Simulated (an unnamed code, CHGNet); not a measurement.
For ZrGe (Pnma, No. 62, 8 atoms in the cell; start mp-1025513), the machine-learned potential CHGNet 0.3.0 (trained on PBE and PBE+U data) gives:

```
Quantity                       Result
---------------------  --------------
volume per atom         19.04 Å³/atom
enthalpy of formation  -0.963 eV/atom
```

### Question
What does PBE-D4 (unnamed code, plane waves, PAW) give for the same quantities?

### Answer

- equilibrium volume per atom: 18.61 Å³/atom (falls by 2.3 %)
- formation enthalpy: -0.864 eV/atom (moves by +0.099 eV/atom)

Changes are worked out from the printed values.

Unless a cell is named, each level is at its own relaxed cell (CHGNet 0.3.0 19.04, PBE-D4 18.61 Å³/atom).

Caveats: the relaxation could not lower the start's symmetry, so the cell can be a saddle point above a distorted one (CHGNet 0.3.0, PBE-D4). The unnamed code's density-functional and Hartree–Fock values are scalar-relativistic unless marked +SOC, with PAW data made under PBE.

A start named mp-… is a Materials Project structure, which need not be a measured phase.
